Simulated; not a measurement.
## CdTe under a change: pressure 5 GPa

Start from CdTe in the rock salt structure (space group Fm-3m, No. 225; a = 5.999 Å).

It is then changed as follows: cell and atoms relaxed at a pressure of 5 GPa.

All numbers come from plane-wave PAW DFT at the PBEsol level (unnamed code 420 eV), no SOC. Settings: 13×13×13 k-points, 0.05 eV Fermi–Dirac smearing.

The volume per atom decreases by 1.934 Å³, from 26.99 Å³ to 25.05 Å³ and the lattice parameter a decreases by 0.147 Å (5.999 Å → 5.852 Å). The shortest interatomic distance shrinks by 0.0735 Å (3.000 Å → 2.926 Å) and the band gap remains zero.

Load acts through the strain it causes; cell and atoms are relaxed under it. No phonon test of stability was made. Competing high-pressure phases were not computed. The final runs are not spin-polarised. This is not the structure that CdTe has at room temperature and ambient pressure.
